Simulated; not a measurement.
A bare TaN wire along [100], square section, 32 atoms a period, relaxed period 4.191 Å, atoms relaxed at each strain.

```json
[
 {"strain": "-0.015", "energy (meV a period)": "+172.8", "axial force (nN)": "-8.90"},
 {"strain": "+0.015", "energy (meV a period)": "+162.7", "axial force (nN)": "+8.02"}
]
```

Method: PBE (plane waves to 420 eV, PAW). Mesh 1×1×14. No spin polarisation, so a magnetic state wasn't tested. It repeats along c; a and b span vacuum. An idealised model, cut from the rocksalt lattice, which isn't TaN's stable bulk phase (that is hexagonal). Symmetry and one short period hold its shape; lower forms weren't sought. Values not marked SOC lack spin–orbit coupling. Buckling under compression is shut out by symmetry and the short period. Energies are free energies at a Fermi–Dirac width of 0.05 eV, from the unstrained cell.

Largest distance between nuclei across the axis 9.1 Å.

Q: Work out the axial stiffness dF/dε in two ways, and what it means for a modulus.

A: From the forces: (+8.02 − (-8.90))/0.030 = 564 nN. From the energies: (E₊ + E₋)/(ε² c) = 0.3355 eV/(0.015² × 4.191 Å) = 355.8 eV/Å = 570 nN. The two agree to within 2 %. A modulus needs an area, which is a convention at this size: a disc as wide as the nuclei (9.1 Å) gives 867 GPa, one 2.5 Å wider 534 GPa.
